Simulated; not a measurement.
Quick settings and what they miss: the (101) slab of CsSeBr3 (cut from a parent of space group no. 6; 10 atoms in the cell)

Self-consistent single point.

```yaml
crystal:
  lattice:
    - [5.57502, 0.00000, 0.00000]
    - [0.00000, 7.86918, 0.00000]
    - [0.00000, 0.00000, 19.91050]
  atoms:
    - { symbol: Cs, position: [0.50286, 0.63777, 0.44727] }
    - { symbol: Cs, position: [0.50325, 0.13239, 0.64585] }
    - { symbol: Se, position: [0.99834, 0.13658, 0.45114] }
    - { symbol: Se, position: [0.00277, 0.63709, 0.64644] }
    - { symbol: Br, position: [0.49675, 0.13594, 0.45040] }
    - { symbol: Br, position: [0.99422, 0.88725, 0.35208] }
    - { symbol: Br, position: [0.00898, 0.38829, 0.35171] }
    - { symbol: Br, position: [0.49704, 0.64056, 0.65005] }
    - { symbol: Br, position: [0.99800, 0.38526, 0.54844] }
    - { symbol: Br, position: [0.99779, 0.89196, 0.55064] }
```

Method of the run: LDA (PW92), default PAW files made with PBE (plane waves).

Base settings: basis.ecutwfc = 420 eV; kpoints.mp_grid.grid = 3 2 1; hamiltonian.xc = lda; hamiltonian.pseudopotentials = {kind: paw} (the program's default PAW files); scf.occupations.method = cold; scf.occupations.width = 0.1 eV; efield.axis = 3; efield.dipole_correction = true.

Tight run (finer mesh or higher cutoff; not a proven limit): basis.ecutwfc: 420 eV → 590 eV; kpoints.mp_grid.grid: 3 2 1 → 5 3 1; scf.convergence.dr2_threshold: default (1e-07 eV) → 1e-09 eV. It gave Fermi level (on the code's own zero) -2.04 eV; largest force (vector length) 1.101 eV/Å.

Quick runs, as changes from the base:
- A: the base itself
- B: basis.ecutwfc: 420 eV → 335 eV; kpoints.mp_grid.grid: 3 2 1 → 2 2 1; scf.occupations.method: cold → methfessel_paxton; scf.occupations.width: 0.1 eV → 0.5 eV; scf.convergence.dr2_threshold: default (1e-07 eV) → 0.001 eV

Energies are extrapolated to zero smearing width, which holds to low order in the width alone.

The count of work is k-points × plane waves × bands × iterations; it is no time. 

The starting cell comes from a database of computed structures (which also holds hypothetical and non-ambient phases and stackings), without a prior relaxation at this level. The slab is cut from that crystal, and its faces are unrelaxed. Its atoms were displaced at random. Spin polarisation is off, though cut faces can carry moments; the slab shows no gap. In the base run, forces exceed 1 eV/Å. Without a gap this mesh is coarse (it stands for a supercell whose shortest in-plane vector is 16 Å).

| run | energy less tight (meV/atom) | largest miss in a force vector (eV/Å) | count of work / tight |
|---|---|---|---|
| A | 52.2 | 0.480 | 0.27 |
| B | -25.4 | 0.432 | 0.092 |

Among the runs at the tight run's level, the energy misses run from 25.4 to 52.2 meV/atom.

Left out of this page: 4 runs of the series outside the window shown, repeating another row's setting, or not comparable.

Keys are those of the program.
